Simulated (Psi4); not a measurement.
Psi4 1.11, HF/def2-svp, scf_type dfdirj+link: Cr(NH)2(Cl)(NMe2) (C[N](C)[Cr](=[NH])(=[NH])[Cl]), 15 atoms. The geometry is a generated start, not checked to be a minimum at this level.

- task: energy
- method: scf
- basis: def2-svp
- memory: 64 GB
- scf_type: dfdirj+link
- incfock: true
- guess: auto, which took SAD (default)
- diis_max_vecs: 10 (default)
- scf_initial_accelerator: adiis (default)
- e_convergence: 1e-06 (default)
- d_convergence: 1e-06 (default)
- basis functions: 159

Machine: one whole node, Intel Xeon 6 (Granite Rapids), 96 cores on 1 socket, 2 hardware threads a core, 3 L3 cache groups, 3 NUMA nodes.

Run on 32 threads, it takes 8.6 s from launch to exit:

```bash
OMP_NUM_THREADS=32 psi4 -n 32 -o stdout input.dat
```

From its output:

```
  Memory set to  59.605 GiB by Python driver.
                       32 Threads,  61035 MiB Core
  Running in c1 symmetry.
  SCF Algorithm Type is DFDIRJ+LINK.
  Guess Type is SAD.
    Number of basis functions: 159
  ==> CompositeJK: Mix-and-Match J+K Algorithm Combos <==
    Memory [MiB]:            45776
    Incremental Fock:          Yes
    Screening Type:           CSAM
  ==> LinK: Linear Exchange K <==
...
Wall Time:        8.27 seconds

                                                       Time (seconds)
Module                                       User      System        Wall        Calls
CompositeJK: Setup                  :      4.150u      0.383s      0.215w      1 calls
CompositeJK: ERI Computers          :      0.100u      0.083s      0.112w      1 calls
Libint2ERI::Libint2ERI              :      0.967u      0.050s      0.059w     34 calls
HF: Guess                           :     45.367u      4.267s      1.463w      1 calls
SAD Guess                           :     45.317u      4.267s      1.462w      1 calls
HF: Form G                          :    281.417u      2.417s      5.323w     31 calls
JK: JK                              :    281.200u      2.417s      5.319w     31 calls
CompositeJK: DF-DirJ                :     43.717u      0.300s      0.821w     31 calls
ERI1                                :     17.817u      0.083s      0.337w     31 calls
Metric                              :      5.267u      0.083s      0.100w     31 calls
ERI2                                :     19.017u      0.100s      0.359w     31 calls
CompositeJK: LinK                   :    237.150u      2.100s      4.486w     31 calls
HF: DIIS                            :     13.033u      0.400s      0.251w     30 calls
HF: Form C                          :      3.600u      0.083s      0.070w     30 calls
```

Times are wall-clock medians of two to five runs, from launch to exit, with nothing else on the machine. Processes are pinned to neighbouring cores unless said otherwise. The build: conda-forge: OpenMP (LLVM), MKL, Libint2; another build can shift the numbers. Scratch files lie in a memory file system.

Task: Read the timing block: which change would cut the largest part, on the same cores and with the result kept within 1.0 meV/atom in energy?

Result: The largest part is J and K builds (JK), 62 % of the time from launch to exit. Its largest timers: CompositeJK: LinK 4.5 s, CompositeJK: DF-DirJ 0.82 s. One change that relieves it (others may too): going from scf_type = dfdirj+link, incfock = true to scf_type = disk_df, incfock = not set, one of the fastest of the measured ones that keep the result: 8.6 s to 3.7 s (2.3× as fast). The largest move is in J and K builds (JK): 5.3 s to 0.45 s. What the program resolved moves too: JK builder from CompositeJK and LinK to DiskDFJK. These two results differ by: energy 0.62 meV/atom. Others tried: scf_type = df (default), incfock = not set (3.8 s); scf_type = mem_df, incfock = not set (3.8 s); scf_type = direct, incfock = true, df_scf_guess = true (default) (4.5 s); scf_type = direct, incfock = false (default), df_scf_guess = true (default) (4.6 s); scf_type = direct, incfock = false (default), df_scf_guess = false (7.6 s); scf_type = dfdirj+link, incfock = false (default) (8.9 s); scf_type = pk, incfock = not set (13 s); scf_type = dfdirj+snlink, incfock = false (default) (20 s). Launch, exit and the like take 1.2 s of the 3.7 s. 4 planned settings were not run, for want of time.
